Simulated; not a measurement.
A computed series for Au: pressure series

Take Au in the fcc (Cu type) structure (space group Fm-3m, No. 225; a = 4.0834 Å) as the base.

Cell and atoms are relaxed at each pressure.

Method: PBEsol (PAW; 420 eV plane waves; spin-orbit coupling left out).

Notes on the quantities. enthalpy: H = E + PV relative to the base's energy.

```json
[
 {"change": "base", "density": "19.21 g/cm³", "enthalpy": "–"},
 {"change": "pressure −2 GPa", "density": "18.99 g/cm³", "enthalpy": "-0.21 eV/atom"},
 {"change": "pressure −1 GPa", "density": "19.10 g/cm³", "enthalpy": "-0.11 eV/atom"},
 {"change": "pressure 0.3 GPa", "density": "19.25 g/cm³", "enthalpy": "+0.03 eV/atom"},
 {"change": "pressure 0.7 GPa", "density": "(withheld)", "enthalpy": "+0.07 eV/atom"},
 {"change": "pressure 1.5 GPa", "density": "19.37 g/cm³", "enthalpy": "+0.16 eV/atom"},
 {"change": "pressure 3 GPa", "density": "19.53 g/cm³", "enthalpy": "+0.32 eV/atom"},
 {"change": "pressure 5 GPa", "density": "(withheld)", "enthalpy": "+0.52 eV/atom"},
 {"change": "pressure 7.5 GPa", "density": "19.97 g/cm³", "enthalpy": "+0.78 eV/atom"},
 {"change": "pressure 10 GPa", "density": "20.20 g/cm³", "enthalpy": "+1.04 eV/atom"}
]
```

**Question.** Fill in the withheld entries from the trend.

**Answer.** 
- pressure 0.7 GPa, density: 19.29 g/cm³
- pressure 5 GPa, density: 19.73 g/cm³

Load acts through the strain it causes; cell and atoms are relaxed under it. No symmetry-breaking start was tried, so stability is untested. No other phases were tried; real gold stays fcc far beyond these pressures.
